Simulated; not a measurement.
# PBE and r2SCAN on defects in hcp Os

Formation energies from pure Os and from graphite; ½ Cl2; ½ F2; ½ H2; ½ N2; ½ O2 (triplet), every term with the same functional: PBE relaxations, and r2SCAN in PBE's cell and at PBE's places, which aren't its own minimum, while each reference phase is relaxed with its own functional. Where PBE's cell is larger than r2SCAN's own, r2SCAN sees the host under tension, which lowers the energy of atoms that need room, so part of the difference between the columns is strain; its size wasn't measured here.

Columns by functional: PBE, PAW; r2SCAN on PBE geometries, PAW. Neutral supercells at the host's relaxed lattice constants (Os 48 sites, 4×4×4 shifted k-points), energies extrapolated to zero smearing, cell size and k-points not converged, no vibrational terms, no spin–orbit coupling. The fixed cell raises the energies of self-interstitials and interstitial Cl in Os, interstitial F in Os, interstitial N in Os, interstitial O in Os (neighbours pushed by over 0.15 Å), by an amount not measured here. For hcp Os the perfect cell wasn't shown at rest on the coarser mesh used for relaxing, though symmetry fixes its atoms; the effect on the energies wasn't measured. The defect cells aren't spin-polarised. The reference for O is spin-polarised. Semilocal functionals overbind O2, each by its own amount, which shifts its values for O. The zero-point energy of H, left out, is of the order of 0.1 eV and can turn the order of sites. Graphite stands without a dispersion term. The relaxations kept the symmetry of the starting sites, so a site may be a saddle.

```json
[
 {"defect": "H interstitial (octahedral)", "E_f, PBE (eV)": "0.85", "E_f, r2SCAN (eV)": "0.80"},
 {"defect": "O interstitial (tetrahedral)", "E_f, PBE (eV)": "2.59", "E_f, r2SCAN (eV)": "1.96"},
 {"defect": "C interstitial (octahedral)", "E_f, PBE (eV)": "2.84", "E_f, r2SCAN (eV)": "withheld"},
 {"defect": "N interstitial (tetrahedral)", "E_f, PBE (eV)": "3.16", "E_f, r2SCAN (eV)": "2.69"},
 {"defect": "F interstitial (tetrahedral)", "E_f, PBE (eV)": "5.15", "E_f, r2SCAN (eV)": "4.25"},
 {"defect": "Cl on the Os site", "E_f, PBE (eV)": "5.73", "E_f, r2SCAN (eV)": "5.90"},
 {"defect": "Cl interstitial (tetrahedral)", "E_f, PBE (eV)": "9.30", "E_f, r2SCAN (eV)": "8.55"},
 {"defect": "Os interstitial started as a split pair with Os (split with Os along <001>)", "E_f, PBE (eV)": "12.36", "E_f, r2SCAN (eV)": "11.40"}
]
```

Q: Fit a straight line y = a + b·x to the 7 complete rows (x: E_f, PBE (eV); y: E_f, r2SCAN (eV)) and predict the withheld row, C interstitial (octahedral).

A: Means x̄ = 5.591, ȳ = 5.079; Σ(x − x̄)² = 97.183, Σ(x − x̄)(y − ȳ) = 91.595; so b = 0.9425 and a = ȳ − b·x̄ = -0.1914, with R² = 0.99 and a root-mean-square residual of 0.33. At x = 2.84 the line gives ȳ + b(x − x̄) = 2.49.

The run for C interstitial (octahedral) gave 2.63, so the line lies 0.14 too low.

Over all 8 rows r2SCAN less PBE is -0.47 eV on average (median -0.55, from -0.96 to 0.17); the rows are of unlike kinds, so the high R² of such a line mostly reflects the spread of x.
